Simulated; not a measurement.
Base system: PbSe in the rock salt structure (space group Fm-3m, No. 225; a = 6.178 Å). Axes: x, y, z lie along the cube axes.

Level of theory: r2SCAN (PAW; 500 eV plane waves; no spin-orbit coupling).

Base values:

| Quantity | Result |
|---|---|
| Hole mass | 0.24 mₑ along k, 0.11 mₑ across (at L) |

Modification: compressive biaxial strain of 1.25 % in the plane normal to [111], as in epitaxy on a mismatched substrate; the out-of-plane cell vector and the atoms relax.

Q: How does this affect the hole mass, energy relative to the base and in-plane stress?

A: The hole mass becomes 0.20 mₑ along k, 0.11 mₑ across (at T of the strained R-3m cell, which is the cubic L point along the [111] normal) (base: 0.24 mₑ along k, 0.11 mₑ across (at L)); the energy grows by 2.2 meV/atom; the mean in-plane stress (compression positive) is +1.0 GPa.

With Pb present, leaving out spin-orbit coupling can change the band edges. The levels and masses belong to the bands next to the band gap. Masses are band curvatures over ±0.01 Å⁻¹ around the edge. Along k means along the line from Γ to the band edge. No phonon test of stability was made.
